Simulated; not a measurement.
SiSe2 (Ibam, No. 72, 6 atoms in the cell; start mp-1179443), treated with r²SCAN (PAW).

Input file:

Input:
```yaml
crystal:
  lattice:
    - [-3.1231900737, 4.9920247589, 2.9392736342]
    - [3.1231900737, -4.9920247589, 2.9392736342]
    - [3.1231900737, 4.9920247589, -2.9392736342]
  atoms:
    - { symbol: Si, position: [0.75, 0.75, 0.0] }
    - { symbol: Si, position: [0.25, 0.25, 0.0] }
    - { symbol: Se, position: [0.3792834582, 0.7027276668, 0.0820111249] }
    - { symbol: Se, position: [0.6207165418, 0.2972723332, 0.9179888751] }
    - { symbol: Se, position: [0.1207165418, 0.2027276668, 0.3234442086] }
    - { symbol: Se, position: [0.8792834582, 0.7972723332, 0.6765557914] }
basis:
  ecutwfc: 560
  ecutrho_ratio: 4
  xc_grid: 3
kpoints:
  mp_grid: { grid: [8, 8, 8] }
  band_path:
    path:
      - [0.0, 0.0, 0.0]
      - [0.1, -0.1, 0.1]
      - [0.2, -0.2, 0.2]
      - [0.3, -0.3, 0.3]
      - [0.4, -0.4, 0.4]
      - [0.5, -0.5, 0.5]
      - [0.423928, -0.423928, 0.576072]
      - [0.347855, -0.347855, 0.652145]
      - [-0.347855, 0.347855, 0.347855]
      - [-0.289879, 0.289879, 0.289879]
      - [-0.231903, 0.231903, 0.231903]
      - [-0.173928, 0.173928, 0.173928]
      - [-0.115952, 0.115952, 0.115952]
      - [-0.057976, 0.057976, 0.057976]
      - [0.056112, 0.056112, -0.056112]
      - [0.112223, 0.112223, -0.112223]
      - [0.168335, 0.168335, -0.168335]
      - [0.224446, 0.224446, -0.224446]
      - [0.280558, 0.280558, -0.280558]
      - [0.33667, 0.33667, -0.33667]
      - [0.66333, -0.33667, 0.33667]
      - [0.581665, -0.418335, 0.418335]
      - [0.0, 0.071429, 0.0]
      - [0.0, 0.142857, 0.0]
      - [0.0, 0.214286, 0.0]
      - [0.0, 0.285714, 0.0]
      - [0.0, 0.357143, 0.0]
      - [0.0, 0.428571, 0.0]
      - [0.0, 0.5, 0.0]
      - [0.125, 0.375, 0.125]
      - [0.25, 0.25, 0.25]
      - [0.3125, 0.1875, 0.1875]
      - [0.375, 0.125, 0.125]
      - [0.4375, 0.0625, 0.0625]
      - [0.5, 0.0, 0.0]
      - [0.4, 0.0, 0.0]
      - [0.3, 0.0, 0.0]
      - [0.2, 0.0, 0.0]
      - [0.1, 0.0, 0.0]
      - [0.0, 0.0, 0.1]
      - [0.0, 0.0, 0.2]
      - [0.0, 0.0, 0.3]
      - [0.0, 0.0, 0.4]
      - [0.0, 0.0, 0.5]
      - [0.0625, 0.0625, 0.4375]
      - [0.125, 0.125, 0.375]
      - [0.1875, 0.1875, 0.3125]
    npoints: 1
hamiltonian:
  xc: r2scan
  dispersion: none
  pseudopotentials: { paw: { folder: ./paw }, kind: paw }
scf:
  occupations: { method: fermi_dirac, width: 0.01 }
  convergence: { dr2_threshold: 0.0000000006 }
output:
  forces: true
  stress: true
  eigenvalues: true
  write_bands: true
```

From the output:

```
Crystal: 6 atoms, lattice volume = 183.305 Å³
Basis set: ecut = 560 eV, 5529 PW (Γ), exchange–correlation on 162×162×162 points (27 copies of the dense FFT grid, shifted against one another)
Bands: 44, of which v1, the nominal top of the filled ones, is band 36 counted from 1 (35 counted from 0)
Symmetry: 8 space group operations
Space group: Ibam (ITA 72), of the structure as read, at distance tolerance 5.7e-5 Å
k-points: 95 of 512
Initial density: superposition of atomic densities (chi_scale 0.1, normalization cell, long waves kept (reshape's long-wave potential 0.02 eV rms))
Functional: x = r2scan, c = r2scan; τ floored in thin density (d = 2e-4 eV/Å³)
SCF iter   1: F=—  HF=-23194.008291 eV  |F-HF|=—  |Δ(HF+E_count)|=         —  Δρ=3.13e-2  dr2=2.06e0  dr2_τ=5.31e-2
SCF iter   2: F=—  HF=-23193.805703 eV  |F-HF|=—  |Δ(HF+E_count)|=   2.03e-1  Δρ=1.81e-2  dr2=5.75e-1  dr2_τ=4.17e-3
  ...
SCF iter   9: F=—  HF=-23193.787198 eV  |F-HF|=—  |Δ(HF+E_count)|=   2.31e-8  Δρ=8.65e-7  dr2=1.52e-9  dr2_τ=1.62e-11
SCF iter  10: F=-23193.787198 eV  HF=-23193.787198 eV  |F-HF|=2.55e-11  |Δ(HF+E_count)|=   1.86e-9  Δρ=1.85e-7  dr2=6.50e-11  dr2_τ=8.29e-13
SCF 1 converged in 10 iterations: F = -23193.787198 eV  dr2 = 6.50e-11
SCF converged after 10 iterations
Free energy (F): -23193.787198 eV
Internal energy: -23193.787198 eV  (E = F + TS)
E sigma→0 (E₀):  -23193.787198 eV
Fermi energy:    4.454522 eV
--- Forces (eV/Å), atoms counted from 1 ---
  atom   1  Si     0.00000000     0.00000000     0.00000000
  atom   2  Si     0.00000000     0.00000000     0.00000000
  atom   3  Se     0.00066119     0.00009458     0.00000000
  atom   4  Se    -0.00066119    -0.00009458     0.00000000
  atom   5  Se     0.00066119    -0.00009458    -0.00000000
  atom   6  Se    -0.00066119     0.00009458    -0.00000000
--- Stress (GPa, compression-positive) ---
        0.003223       0.000000       0.000000
        0.000000       0.003832       0.000000
        0.000000       0.000000      -0.000794
  P = ⅓ Tr σ = 0.0021 GPa (0.021 kbar)
```

The PAW data were made under PBE.

A start named mp-… is a Materials Project structure, which need not be a measured phase.
